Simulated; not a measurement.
The complex Al vacancy + Zn on the Al site in fcc Al (the Al site; Al 2.86 Å away) and its isolated parts, neutral cells.

All values below come from PBE, PAW (plane waves to 420 eV). Details: 108-site cell; 4×4×4 shifted k-points; not converged in cell size; the relaxation kept the symmetry of the starting site.

| defect | charge | E_f, elements as references (eV) |
|---|---|---|
| Al vacancy | 0 | 0.58 |
| Zn on the Al site | 0 | 0.08 |

Problem. Is the complex clearly bound, and roughly by how much?

Solution. The complex has E_f = 0.61 eV, against 0.58 + 0.08 eV for its isolated parts. It lies lower by only a few hundredths of an eV, within the error of this cell, so no clear binding.
